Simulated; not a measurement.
# Cs2O2 (space group Immm, No. 71; a cell from a computed database, its experimental status unchecked; with O–O pairs, as in a peroxide)

Cs$_{2}$O$_{2}$ is modelled in the orthorhombic space group Immm (No. 71), Pearson symbol oI8. Cell: a = 4.378 Å, b = 6.587 Å, c = 7.643 Å, α = 90.00°, β = 90.00°, γ = 90.00°. Cs on 4i sees 4 O at 2.968 Å and 2 O at 3.211 Å. O on 4g is coordinated by 1 O at 1.508 Å and 4 Cs at 2.968 Å and 2 Cs at 3.211 Å. (Neighbours: up to the widest gap in distance over summed covalent radii, below 1.35, at either atom; cation-cation and far metal-metal contacts left out.)
(The calculation used a cell of 4 atoms; values per cell refer to that cell.)

Method: PBE, PAW, cutoff 420 eV, without spin-orbit coupling, earlier PAW set. Settings: 9×9×9 k-points, 0.05 eV Fermi–Dirac smearing.

```yaml
volume_per_atom: 27.55 Å³
density: 4.49 g/cm³
band_gap: 1.67 eV, indirect, Γ → k = (0.111, -0.111, 0.111) in the run's primitive reciprocal basis
electron_mass: 0.59 mₑ along a, 0.77 mₑ along b, 0.50 mₑ along c
hole_mass: 2.8 mₑ along a, 1.7 mₑ along b, 1.4 mₑ along c
total_energy: -3118.941 eV/atom (σ→0; compares only within this code and set-up)
```

Effective masses come from finite differences of ±0.01 Å⁻¹. Whether these cells are dynamically stable was not tested.
